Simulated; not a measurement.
The reference is AlB2 (space group P6/mmm, No. 191; a = 3.0079 Å, c = 3.2898 Å).

(Cell as relaxed with PBE.)

Levels (PAW): PBE (420 eV, scalar-relativistic without spin-orbit coupling); PBEsol (420 eV, no spin-orbit coupling).

Each level relaxes its own structure.

| base | PBE | PBEsol |
|---|---|---|
| volume per atom | 8.59 Å³ | 8.47 Å³ |
| lattice parameter a | 300.8 pm | 299.8 pm |
| band gap | zero | zero |

Perturbation: a negative pressure, −1 GPa.

| quantity | PBE | PBEsol |
|---|---|---|
| shortest interatomic distance | 173.9 pm | 173.3 pm |
| c/a ratio | 1.095 | 1.090 |

PBE's shortest interatomic distance lies 0.6 pm above PBEsol's (0.3 %); PBE's c/a ratio lies 0.005 above PBEsol's. Neither level is exact; PBEsol is the comparison here, not a measurement.

Load acts through the strain it causes; cell and atoms are relaxed under it. No phonon test of stability was made. The final runs are not spin-polarised. An odd electron count without spin: AlB2.
